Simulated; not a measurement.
Consider TiB$_{2}$ (space group P6/mmm, No. 191; a = 3.032 Å, c = 3.224 Å; relaxed with 0.1 eV smearing). Axes: x lies along a and z along c of the hexagonal cell.

The values are results of PBE, no SOC, not measurements.

Strains are applied to the cell and any free atomic positions relax.

One change was made to it. Results:

| quantity | base | after |
|---|---|---|
| pressure (mean of the normal stresses, compression positive) | 0.0 GPa | 5.8 GPa |
| energy relative to the base (free energy F) | 0 meV/atom | +7.2 meV/atom |

Which of these changes matches the shifts?
A) uniaxial strain ε_xx = −2.50 %
B) uniaxial strain ε_xx = +3.00 %
C) uniaxial strain ε_xx = −2.00 %

C, uniaxial strain ε_xx = −2.00 %. For comparison, the energy relative to the base in the other runs: uniaxial strain ε_xx = +3.00 % gives +15 meV/atom; uniaxial strain ε_xx = −2.50 % gives +11 meV/atom.

Whether these cells are dynamically stable was not tested. The final runs are not spin-polarised.
